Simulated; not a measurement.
Migration barriers: Ti-vacancy pair in hcp Ru, neutral cell

Consider Ti-vacancy pair (Ti on one host Ru site, one Ru site vacant) in hcp Ru, neutral cell. Computed with PBE, PAW (plane waves to 420 eV).

Settings: 36 host sites, the relaxed PBE lattice, a 2×2×2 k-point mesh shifted by half a step along c, smearing 0.10 eV, spin-restricted, no image-charge correction. Static, classical nuclei. Forms of the defect that were not tried may lie lower.

Barriers: single points on a 4×4×4 k-point mesh shifted by half a step along c at the bands' geometries (they differ from the bands' own by up to 0.14 eV, and are uncertain by about as much). The start sites' energies are from the same denser mesh and as uncertain: the higher site lies 0.04 eV over the lower one there, but 0.16 eV on the bands' own mesh.

```
Route                                                                                               Start site over the lowest site run (eV)  Hop (Å)  Forward barrier (eV)  Backward barrier (eV)                                                       Neighbours at the start                              Neighbours at the saddle  Saddle order  Forward, on the band's own sampling (eV)
--------------------------------------------------------------------------------------------------  ----------------------------------------  -------  --------------------  ---------------------  ----------------------------------------------------------------------------  ----------------------------------------------------  ------------  ----------------------------------------
direct exchange of Ti with the vacancy (Ti-vacancy distance between ideal sites 2.66 Å throughout)                                      0.00     2.43                  0.71                   0.71        2 Ru at 2.64, 2 Ru at 2.69, 2 Ru at 2.73, 3 Ru at 2.76, 2 Ru at 2.76 Å                          4 Ru at 2.46, 4 Ru at 3.03 Å   first order                                      0.85
direct exchange of Ti with the vacancy (Ti-vacancy distance between ideal sites 2.72 Å throughout)                                      0.04     2.58                  1.03                   1.03  2 Ru at 2.66, 5 Ru at 2.70, Ru at 2.73, Ru at 2.76, Ru at 2.77, Ru at 2.81 Å  Ru at 2.44, 2 Ru at 2.46, Ru at 2.59, 4 Ru at 2.91 Å   first order                                      1.07
```

Paths come from climbing-image nudged elastic band runs. Of the routes that converged and passed our checks, the lowest saddle point lies 0.71 eV above the lowest of the sites run (direct exchange of Ti with the vacancy (Ti-vacancy distance between ideal sites 2.66 Å throughout)); other sites, such as split forms, and other routes may lie lower. 

The whole set of runs took roughly 3 core-hours.
